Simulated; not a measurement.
Pressure series in NaNbO3

Base system: NaNbO$_{3}$ in the cubic perovskite structure (space group Pm-3m, No. 221; a model cell).

```
NaNbO3
1.0
    3.94835     0.00000     0.00000
    0.00000     3.94835     0.00000
    0.00000     0.00000     3.94835
Na Nb O
1 1 3
Cartesian
  0.00000   0.00000   0.00000
  1.97417   1.97417   1.97417
  0.00000   1.97417   1.97417
  1.97417   1.97417   0.00000
  1.97417   0.00000   1.97417
```

Cell and atoms are relaxed at each pressure.

Level of theory: r2SCAN, PAW, 500 eV (spin-orbit coupling left out).

| P (GPa) | V (Å³/atom) |
|---|---|
| -2.00 | 12.438 |
| -1.00 | 12.373 |
| 1.80 | 12.202 |
| 4.20 | 12.065 |
| 9.01 | 11.812 |
| 18.02 | 11.402 |
| 30.02 | 10.951 |
| 45.02 | 10.489 |
| 60.02 | 10.106 |

**Question.** Fit a third-order Birch–Murnaghan equation of state.

**Answer.** Least squares on P(V) = (3B₀/2)[(V₀/V)^(7/3) − (V₀/V)^(5/3)]·[1 + (3/4)(B₀′ − 4)((V₀/V)^(2/3) − 1)] gives V₀ = 12.31 Å³/atom, B₀ = 200 GPa and B₀′ = 4.2.

Between the base and pressure 18 GPa the gap moves from 2.09 eV to 2.28 eV, a mean slope of 11 meV/GPa.

Load acts through the strain it causes; cell and atoms are relaxed under it. No phonon test of stability was made. No other phases were tried under pressure. Many cubic perovskites are stable only at high temperature; tilts and polar distortions were not tested.
